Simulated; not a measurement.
Base system: AlCu (space group C2/m, No. 12).

```xyz
10
Lattice="5.9760 -2.0305 0.0000 5.9760 2.0305 0.0000 -3.9028 0.0000 5.6068" Properties=species:S:1:pos:R:3 pbc="T T T"
Cu     0.0000     0.0000     0.0000
Cu     2.1524     0.0000     1.3401
Cu     5.8970     0.0000     4.2667
Cu    -1.7079     0.0000     4.3306
Cu     9.7572     0.0000     1.2761
Al     4.0247     0.0000     2.8034
Al     0.0621     0.0000     2.5782
Al     7.9872     0.0000     3.0286
Al     0.6318     0.0000     5.5744
Al     7.4175     0.0000     0.0324
```

Cartesian axes are those of the cell as printed.

The values are results of an electronic-structure code, PBEsol, PAW, cutoff 420 eV, scalar-relativistic without spin-orbit coupling, not measurements.

For the base:

| Quantity | Result |
|---|---|
| Shortest interatomic distance | 237.6 pm |
| Pressure | 0.0 GPa |

Now apply this change: biaxial strain −0.28 %, plane normal [001], relaxed out of plane (Cartesian); in-plane vectors clamped, the third vector and the atoms free.

Q: Predict the new shortest interatomic distance and pressure.

A: The shortest interatomic distance drops by 0.2 pm (237.6 pm → 237.4 pm); the pressure (mean of the normal stresses, compression positive) goes from zero to 0.4 GPa.

Stability against distortions was not tested. The final runs are not spin-polarised.
